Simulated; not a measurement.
**Carrier doping in ZnGeP2**

Consider ZnGeP2 in the chalcopyrite structure (space group I-42d, No. 122; a = 5.500 Å, c = 10.844 Å).

Carriers are added at fixed cell with a uniform background, and the atoms relax within it; the Fermi–Dirac width is that of 300 K.

Levels (PAW): PBE (420 eV, no spin-orbit coupling); PBEsol (420 eV, scalar-relativistic without spin-orbit coupling).

The base cell above is that of PBE; each level relaxes its own structures.

```json
[
 {"case": "electrons 3.0×10^21 cm⁻³", "gap between the host's bands, PBE": "1.07 eV", "gap between the host's bands, PBEsol": "1.00 eV"},
 {"case": "electrons 7.0×10^21 cm⁻³", "gap between the host's bands, PBE": "0.97 eV", "gap between the host's bands, PBEsol": "0.91 eV"},
 {"case": "electrons 1.0×10^22 cm⁻³", "gap between the host's bands, PBE": "0.88 eV", "gap between the host's bands, PBEsol": "0.84 eV"},
 {"case": "holes 3.0×10^21 cm⁻³", "gap between the host's bands, PBE": "1.16 eV", "gap between the host's bands, PBEsol": "1.12 eV"},
 {"case": "holes 7.0×10^21 cm⁻³", "gap between the host's bands, PBE": "1.18 eV", "gap between the host's bands, PBEsol": "1.19 eV"},
 {"case": "holes 1.0×10^22 cm⁻³", "gap between the host's bands, PBE": "1.21 eV", "gap between the host's bands, PBEsol": "1.24 eV"}
]
```

The two levels differ by at most about 0.07 eV. They put the cases in the same order.

Carriers are added with a uniform compensating background; total energy and stress of such cells depend on the potential's zero and are not compared; many-body gap narrowing is missing at this level. Whether these cells are dynamically stable was not tested.
